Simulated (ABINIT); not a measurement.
Worked example: self-consistent single point of Rb (Im-3m, 1 atom in the cell) in ABINIT.

Computed with PBE, PAW (JTH v2.0 PBE PAW) (plane waves; ABINIT).

```xyz
1
Lattice="-2.8612 2.8612 2.8612 2.8612 -2.8612 2.8612 2.8612 2.8612 -2.8612" Properties=species:S:1:pos:R:3 pbc="T T T"
Rb     0.0000     0.0000     0.0000
```

Reference input (self-consistent single point, DFT, PBE, plane waves, PAW (JTH v2.0 PBE PAW)): pseudos = [Rb.GGA_PBE-JTH.xml]; ecut = 40 Ry; pawecutdg = 80 Ry; pawxcdev = 0; ixc = 11; occopt = 7; tsmear = 0.2 eV; ngkpt = 6 6 6; nshiftk = 1; shiftk = 0 0 0; potentials = JTH v2.0 PBE PAW; nband = 10. This run's input differs from it in these lines:

```diff
@@ -25,3 +25,3 @@
 nstep 100
-tolvrs 1.0e-12
+toldfe 3.7e-04
 prtwf 0
```

Log, with long lists cut:

```
--- !BeginCycle
solver: {iscf: 17, nstep: 100, nline: 4, wfoptalg: 10, }
tolerances: {toldfe: 3.70E-04, }
...

     iter   Etot(hartree)      deltaE(h)  residm     nres2
 ETOT  1  -24.355816865961    -2.436E+01 4.042E-02 8.307E-02
 ETOT  2  -24.382191866651    -2.638E-02 4.026E-03 5.711E-02
 ETOT  3  -24.382042054484     1.498E-04 8.524E-04 1.900E-02
 ETOT  4  -24.382004107308     3.795E-05 5.357E-04 2.678E-03
 At SCF step    4, etot is converged :
  for the second time, diff in etot=  3.795E-05 < toldfe=  3.700E-04

 Cartesian components of stress tensor (hartree/bohr^3)
  sigma(1 1)= -1.41354888E-05  sigma(3 2)=  0.00000000E+00
  sigma(2 2)= -1.41354888E-05  sigma(3 1)=  0.00000000E+00
  sigma(3 3)= -1.41354888E-05  sigma(2 1)=  0.00000000E+00

 ----iterations are completed or convergence reached----

 reduced coordinates (array xred) for    1 atoms
       0.000000000000      0.000000000000      0.000000000000
 cartesian forces (eV/Angstrom) at end:
    1     -0.00000000000000    -0.00000000000000    -0.00000000000000
 frms,max,avg= 0.0000000E+00 0.0000000E+00   0.000E+00  0.000E+00  0.000E+00 e/A
 length scales=  9.364867546200  9.364867546200  9.364867546200 bohr
   [... lines left out ...]
 Fermi (or HOMO) energy (hartree) =  -0.00941   Average Vxc (hartree)=  -0.20040
 Fermi (or HOMO) energy (eV) =  -0.25616   Average Vxc (eV)=  -5.45329
   [... lines left out ...]
'-kT*entropy'       : -1.01007639227017E-03
total_energy        : -2.43561620628614E+01
total_energy_eV     : -6.62764875248891E+02
...

-Cartesian components of stress tensor (GPa)         [Pressure=  4.1588E-01 GPa]
- sigma(1 1)= -4.15880367E-01  sigma(3 2)=  0.00000000E+00
- sigma(2 2)= -4.15880367E-01  sigma(3 1)=  0.00000000E+00
- sigma(3 3)= -4.15880367E-01  sigma(2 1)=  0.00000000E+00

 Calculation completed.
```

The run converged in 4 iterations. Against the reference run the free energy stays essentially unchanged (within 1 meV/atom) and the pressure goes from -0.06 to 0.42 GPa.

The starting cell has typed, rounded lattice constants, without a prior relaxation at this level. Its lattice was rescaled by a random factor within 2.5 % of one.
